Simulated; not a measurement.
## What tensor shear ε_xy = +0.57 % does to BeTe

The parent structure is BeTe in the zinc blende structure (space group F-43m, No. 216; a = 5.6635 Å). Axes: x, y, z lie along the cube axes.

One thing is altered: tensor shear ε_xy = +0.57 % (engineering shear γ = 0.0114); the atoms relax in the strained cell.

Calculations: PBE (plane waves to 420 eV, PAW, spin-orbit coupling left out). Γ-centred 10×10×10 mesh, Fermi–Dirac width 0.05 eV.

* **Volume per atom**: 22.71 Å³ (base 22.71 Å³)
* **Space group**: Imm2 (No. 44) (base F-43m (No. 216))
* **Shortest interatomic distance**: 2.447 Å (base 2.452 Å)
* **Energy relative to the base (free energy F)**: +0.5 meV/atom
* **Pressure (mean of the normal stresses, compression positive)**: 0.01 GPa (base 0.01 GPa)
* **Band gap**: 1.98 eV (base 2.03 eV)
* **Gap character**: indirect, Γ → X
* **Smallest direct gap**: 3.54 eV (base 3.64 eV)
* **Valence-band top at Γ (three highest levels, from the VBM)**: 0.00, -0.04, -0.08 eV (base 0.00, 0.00, 0.00 eV)
* **Stress (xx, yy, zz, yz, xz, xy; compression positive)**: (0.02, 0.02, 0.01, 0.00, 0.00, -0.56) GPa

Final structure:

```
CELL_PARAMETERS angstrom
      0.01614     2.83176     2.83176
      2.83176     0.01614     2.83176
      2.84790     2.84790     0.00000
ATOMIC_POSITIONS crystal
  Be 0.00065 0.00065 0.99935
  Te 0.24935 0.24935 0.25065
```

With Te present, leaving out spin-orbit coupling can change the band edges. No phonon test of stability was made. Labels are those of the standard path for the cell's own space group.

The program is a code for electronic structure.
